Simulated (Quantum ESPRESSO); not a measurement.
Refining one setting for MgZn₅ (P-62m, 6 atoms in the cell)

```
MgZn5
1.0
    4.83312     0.00000     0.00000
   -2.41656     4.18561     0.00000
    0.00000     0.00000     4.41939
Mg Zn
1 5
Direct
  0.00000   0.00000   0.00000
  0.00000   0.36336   0.50000
  0.36336   0.00000   0.50000
  0.63664   0.63664   0.50000
  0.66667   0.33333   0.00000
  0.33333   0.66667   0.00000
```

Computed with PBEsol, GBRV 1.5 ultrasoft (PBESOL) pseudopotentials (plane waves; Quantum ESPRESSO 7.5).

The starting cell comes from a database of computed structures (which also holds hypothetical and non-ambient phases and stackings), without a prior relaxation at this level. Its lattice was rescaled by a random factor within 2.5 % of one. Without a gap the 5 5 4 mesh is coarse (it stands for a supercell whose shortest vector is 18 Å).

Held fixed: ecutwfc = 50 Ry; ecutrho = 250 Ry; occupations = smearing; smearing = methfessel-paxton; degauss = 0.0099958 Ry; potentials = {Mg: mg_pbesol_v1.4.uspp.F.UPF, Zn: zn_pbesol_v1.uspp.F.UPF}; conv_thr = 1e-11 Ry; mixing_beta = 0.4.

ΔF is the free energy per atom less that of the last row (automatic 11 11 10 0 0 0).

```tsv
K_POINTS	ΔF (meV/atom)	pressure (GPa)	largest force (eV/Å)	k-points	plane waves
automatic 1 1 1 0 0 0	1937.4	20.19	0.394	1	3565
automatic 2 2 2 0 0 0	272.5	0.01	0.508	4	3666
automatic 3 3 3 0 0 0	-9.3	-0.10	0.229	6	3626
automatic 4 4 4 0 0 0	-20.3	-0.37	0.107	12	3666
automatic 5 5 4 0 0 0	4.8	-0.69	0.045	15	3666
automatic 6 6 5 0 0 0	-3.8	-0.37	0.014	21	3632
automatic 8 8 7 0 0 0	-2.2	-0.60	0.005	40	3632
automatic 9 9 8 0 0 0	-1.35	-0.48	0.014	60	3666
automatic 11 11 10 0 0 0	0.00	-0.49	0.004	96	3666
```
